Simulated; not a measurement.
Energy of hypothetical fluorite-type TiB2 (space group No. 225) less that of AlB2-type TiB2, by level of theory

No measured value is used here.

```json
[
 {"level (code)": "PBE", "value (meV/atom)": "1722"},
 {"level (code)": "PBEsol", "value (meV/atom)": "1766"},
 {"level (code)": "PBE-D3(BJ)", "value (meV/atom)": "(withheld)"}
]
```

### Question
What belongs in the gaps?

### Answer

- PBE-D3(BJ), value (meV/atom): 1817

Each level is taken at its own relaxed cell. The program's density-functional and Hartree–Fock values are scalar-relativistic unless marked +SOC, with PAW data made under PBE.
